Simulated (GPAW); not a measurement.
**Several settings converged on NiSi₂ (I4mm, 3 atoms in the cell)**

```
NiSi2
1.0
    0.00000     2.69688     2.69688
    2.69688     0.00000     2.69688
    2.69688     2.69688     0.00000
Si Ni
2 1
Direct
  0.25000   0.25000   0.25000
  0.75000   0.75000   0.75000
  0.00927   0.00927   0.99073
```

Base method: PBE, GPAW PAW datasets PBE (gpaw-data 1.0.1) (plane waves; GPAW).

Base settings: mode = pw; ecut = 850 eV; xc = PBE; kpts = 5 5 5; mesh shift (steps) = 0 0 0; occupations.name = methfessel-paxton; occupations.width = 0.1 eV; occupations.order = 0; nbands = -11; convergence.density = 1e-05 e/electron.

The count of work is k-points × plane waves × bands × iterations; it is no time. Core times come from one kind of shared machine, to one figure; runs under 30 s give none.

**The k-point mesh**

Only quantities that move along the ladder and can be compared are tabulated.

| kpts | free energy less the last step's (meV/atom) | pressure (GPa) | largest difference of a force vector from the last step's (eV/Å) | count of work / last | core time / last (rough) |
|---|---|---|---|---|---|
| 2 2 2 | 380.36 | 8.50 | 0.154 | 0.081 | – |
| 3 3 3 | 96.76 | 3.75 | 0.065 | 0.10 | – |
| 4 4 4 | 37.55 | 7.04 | 0.006 | 0.21 | 0.2 |
| 5 5 5 | 14.20 | 6.54 | 0.007 | 0.29 | 0.3 |
| 7 7 7 | -5.63 | 5.75 | 0.005 | 0.88 | 0.8 |
| 8 8 8 | 0.00 | 5.46 | 0.000 | 1.0 | 1 |

Coarsest kpts that holds the free energy within 5 meV/atom: not settled: the last two steps still differ by 5.6 meV/atom, over half the tolerance, so the ladder does not show it.

Coarsest kpts that holds the forces within 0.02 eV/Å of the last step, with all finer ones: 4 4 4, at 0.21 of the last step's count of work and about 0.2 of the last step's time; the step before is off by 0.065 eV/Å.

Coarsest kpts that holds the pressure within 1 GPa of the last step, with all finer ones: 7 7 7; the step before is off by 1.1 GPa.

**The SCF threshold**

Moved along: convergence.energy, convergence.eigenstates.

The mesh stays at the base's, so the ladder's end is converged at best in this setting alone.

Only quantities that move along the ladder and can be compared are tabulated.

```tsv
convergence.density	largest difference of a force vector from the last step's (eV/Å)	count of work / last	core time / last (rough)
0.003 e/electron	0.018	0.12	0.2
0.0003 e/electron	0.001	0.16	0.2
1e-05 e/electron	0.000	0.20	0.2
1e-08 e/electron	0.000	1.0	1
```

Coarsest convergence.density that holds the forces within 0.01 eV/Å of the last step, with all finer ones: 0.0003 e/electron, at 0.16 of the last step's count of work and about 0.2 of the last step's time; the step before is off by 0.018 eV/Å.

On the base run: the starting cell has typed, rounded lattice constants, without a prior relaxation at this level. Its lattice was rescaled by up to half a per cent. One atom was moved a little off its site on purpose. Spin polarisation is off. In the base run, with a pressure of about 7 GPa the cell is away from its equilibrium volume at this level.
